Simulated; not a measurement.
Start of a relaxation of fcc Pt (1 1 0) on beta Si3N4 (1 0 0) (film strained to the substrate, started from cuts of the bulks and a machine-learned relaxation; slabs Si10N16 and Pt16, which can lie off the formulas), prepared with a machine-learned potential:

```xyz
42
Lattice="2.9266 0.0000 -0.0029 2.9266 7.6637 0.0019 0.2187 2.5707 24.2702" Properties=species:S:1:pos:R:3 pbc="T T T"
Si     2.2010     1.8226     4.5338
Si     0.7325     2.0056     1.8379
Si     2.2019     4.9219     4.2448
Si     3.6600     5.0097     1.5489
N      3.6559     3.4358     0.9648
N      2.2027     3.4483     5.1935
N      0.7383     1.0147     5.0450
N      2.1970     1.8093     2.7942
N      0.7311     0.7963     0.5385
N      5.1224     5.7984     0.9812
N      5.1293     6.2981     5.3178
N      3.6641     5.0340     3.3039
Si     3.6664     7.1135     5.8129
Si     2.2282     5.7125    11.1914
Si     3.6764     5.8221     8.5018
Si     2.2046     3.6288     6.9396
Si     5.1349     8.7132    10.9233
Si     0.7408     1.2546     8.2221
N      3.6700     7.2949     7.5574
N      5.0953     7.2818    11.7974
N      3.6887     4.9448    11.7700
N      2.2152     5.7100     9.4425
N      3.6691     4.4443     7.4306
N      2.2037     2.0675     7.7165
N      2.2366     2.3011    12.1785
N      0.7433     1.2387     9.9621
Pt     5.2588     7.7145    14.9307
Pt     2.3484     3.8605    14.9818
Pt     0.7820     1.9830    13.5127
Pt     3.7780     5.7763    13.6344
Pt     2.4470     7.6833    17.7968
Pt     2.4453     3.8488    17.7982
Pt     0.9527     1.9327    16.3798
Pt     3.8827     5.7853    16.3872
Pt     2.4107     7.6462    20.6182
Pt     2.4115     3.8429    20.6302
Pt     3.8950     9.5900    19.2136
Pt     3.8927     5.7541    19.2153
Pt     2.4136     7.6615    23.3482
Pt     2.4124     3.7888    23.5019
Pt     3.8738     9.5808    22.0261
Pt     3.8736     5.7147    22.0912
```

These are PBE (plane waves to 420 eV, PAW) values and carry that method's errors. Scalar-relativistic, without spin–orbit coupling; the runs are not spin-polarised. Its k-point mesh 9×4×1, Fermi–Dirac width 0.05 eV.

Held fixed: cell quantities a, b, gamma; free forces relaxed under 0.04 eV/Å.

Q: What does it relax into, and how much energy is released?

A: The energy falls by 3.723 eV, and the end has space group P2_1/m.

```xyz
42
Lattice="2.9266 0.0003 -0.0149 2.9278 7.6530 0.3963 0.1195 3.8543 23.6081" Properties=species:S:1:pos:R:3 pbc="T T T"
Si     2.1987     2.3017     4.3247
Si     0.7213     2.8473     1.6154
Si     2.1988     5.3318     4.3776
Si     3.6489     6.0778     1.8396
N      3.6440     4.4982     0.9351
N      2.2032     3.8038     5.2119
N      0.7376     1.4290     4.7428
N      2.1895     2.6002     2.5605
N      0.7138     1.8299     0.1151
N      5.1108     6.9283     1.5785
N      5.1307     6.6903     5.4498
N      3.6574     5.4443     3.4553
Si     3.6697     7.5146     5.9217
Si     2.2332     5.3694    11.0356
Si     3.6833     6.1155     8.4977
Si     2.2124     3.9327     6.9537
Si     5.1609     8.5999    11.2602
Si     0.7556     1.4926     8.1544
N      3.6788     7.6435     7.6635
N      5.1647     6.9493    11.9254
N      3.6979     4.5192    11.2820
N      2.2247     6.0028     9.4200
N      3.6779     4.7573     7.4107
N      2.2167     2.3654     7.7364
N      2.2406     1.9643    12.3643
N      0.7649     1.1941     9.9187
Pt     5.1787     8.8343    14.6999
Pt     2.2519     4.8938    14.5742
Pt     0.7803     3.2663    12.9780
Pt     3.7087     6.8919    13.3842
Pt     2.2676     8.6549    17.5581
Pt     2.2648     4.8167    17.4008
Pt     0.7944     2.9859    15.8936
Pt     3.7236     6.7928    16.1145
Pt     2.2783     8.5083    20.3695
Pt     2.2797     4.6620    20.1937
Pt     3.7375    10.4842    19.0831
Pt     3.7346     6.6462    18.9258
Pt     2.2929     8.4090    23.0993
Pt     2.2936     4.3824    23.1095
Pt     3.7498    10.4073    21.9098
Pt     3.7499     6.4670    21.7690
```
